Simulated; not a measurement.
**A computed series for InSe: thickness series**

Consider InSe (space group P-6m2, No. 187; a = 4.036 Å, c = 16.611 Å; a cell from a computed database, its experimental status unchecked; layered, stacked along the Cartesian z axis).

Free-standing slabs (2 atom(s) a layer) normal to the stacking axis with 15 Å of vacuum; in-plane cell relaxed.

The values are results of PBE-D3(BJ), scalar-relativistic without spin-orbit coupling, earlier PAW set, not measurements.

Notes on the quantities. excess energy per area of both faces: slab less bulk energy over the cell's area: twice a surface energy; uncertain by up to 0.07 J/m².

```csv
change,thickness between the outermost nuclei,band gap,excess energy per area of both faces
base,–,0.29 eV,–
1 layer,1.23 Å,zero,1.36 J/m²
2 layers,?,?,?
3 layers,9.48 Å,zero,1.5 J/m²
```

Task: Complete the table.

Result: 
- 2 layers, thickness between the outermost nuclei: 5.39 Å
- 2 layers, band gap: 1.63 eV
- 2 layers, excess energy per area of both faces: 0.31 J/m²

Slab and bulk use different k-meshes, which limits the precision of the excess energy. Stability against distortions was not tested. The final runs are not spin-polarised. The zero or small gap of InSe can change with the level of theory.
